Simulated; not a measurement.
# (BeS)10/(BeSe)2 zinc blende (001) superlattice on BeSe

A (001) superlattice of 10 double layers of BeS and 2 of BeSe (both in the zinc blende type), in-plane lattice that of BeSe; the cell holds Be12S10Se2.

All values below come from PBE (plane waves to 420 eV, PAW). Spin–orbit coupling is left out; PBE gaps are too small against experiment. Its k-point mesh 7×7×1, Fermi–Dirac width 0.01 eV.

The period comes out as 28.33 Å. The in-plane lattice vector is 3.662 Å, the strain of bulk BeS held on this lattice, in plane and along the normal is +6.20 %, then -5.06 % and the PBE gap of the superlattice over the mesh and listed points off it is 2.51 eV.

```
CELL_PARAMETERS angstrom
      3.66152     0.00000     0.00000
      0.00000     3.66152     0.00000
      0.00000     0.00000    28.33477
ATOMIC_POSITIONS crystal
  Be 0.00000 0.00000 0.00035
  S  0.50000 0.00000 0.04118
  Be 0.50000 0.50000 0.08208
  S  0.00000 0.50000 0.12292
  Be 0.00000 0.00000 0.16377
  S  0.50000 0.00000 0.20463
  Be 0.50000 0.50000 0.24549
  S  0.00000 0.50000 0.28636
  Be 0.00000 0.00000 0.32722
  S  0.50000 0.00000 0.36808
  Be 0.50000 0.50000 0.40895
  S  0.00000 0.50000 0.44981
  Be 0.00000 0.00000 0.49068
  S  0.50000 0.00000 0.53154
  Be 0.50000 0.50000 0.57240
  S  0.00000 0.50000 0.61326
  Be 0.00000 0.00000 0.65412
  S  0.50000 0.00000 0.69497
  Be 0.50000 0.50000 0.73582
  S  0.00000 0.50000 0.77672
  Be 0.00000 0.00000 0.81754
  Se 0.50000 0.00000 0.86334
  Be 0.50000 0.50000 0.90895
  Se 0.00000 0.50000 0.95455
```
